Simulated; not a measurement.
**A computed series for BaZrO3: response to strain**

Consider BaZrO3 in the cubic perovskite structure (space group Pm-3m, No. 221; a = 4.205 Å). Axes: x, y, z lie along the cube axes.

Strains are applied to the cell and any free atomic positions relax; under biaxial strain the out-of-plane vector relaxes too; under stress the whole cell relaxes.

Calculations: unnamed code, r2SCAN, PAW, cutoff 500 eV, spin-orbit coupling left out.

Notes on the quantities. energy relative to the base: free energy F; pressure: mean of the normal stresses, compression positive.

```tsv
change	energy relative to the base	gap character	pressure	smallest direct gap	band gap
base	0 meV/atom	indirect, R → Γ	0.01 GPa	3.96 eV	3.73 eV
biaxial strain +0.44 %, plane normal [001], relaxed out of plane	+0.6 meV/atom	indirect, A → Γ	-1.02 GPa	3.92 eV	3.69 eV
biaxial strain +3.17 %, plane normal [110], relaxed out of plane	(withheld)	indirect, T → Γ	(withheld)	(withheld)	(withheld)
isotropic strain −4.30 %	+146 meV/atom	indirect, R → Γ	28.70 GPa	4.06 eV	4.05 eV
isotropic strain −0.80 %	+4.5 meV/atom	indirect, R → Γ	4.16 GPa	3.99 eV	3.80 eV
isotropic strain +3.52 %	+75 meV/atom	indirect, R → Γ	-13.50 GPa	3.76 eV	3.44 eV
uniaxial strain ε_zz = −2.08 %	+6.9 meV/atom	indirect, A → Γ	3.72 GPa	3.89 eV	3.71 eV
uniaxial stress, 2 GPa compression along x	+0.6 meV/atom	indirect, A → Γ	–	3.93 eV	3.71 eV
tensor shear ε_xz = +0.82 %	+1.1 meV/atom	indirect, T → Γ	0.02 GPa	3.87 eV	3.66 eV
```

### Question
What belongs in the blanks?

### Answer

- biaxial strain +3.17 %, plane normal [110], relaxed out of plane, energy relative to the base: +28 meV/atom
- biaxial strain +3.17 %, plane normal [110], relaxed out of plane, pressure: -6.04 GPa
- biaxial strain +3.17 %, plane normal [110], relaxed out of plane, smallest direct gap: 3.55 eV
- biaxial strain +3.17 %, plane normal [110], relaxed out of plane, band gap: 3.34 eV

All cells hold five atoms and keep the symmetry that the strain leaves, so octahedral tilts and polar shifts could not appear; stability against them was not tested. k-point labels follow each cell's own Brillouin zone.
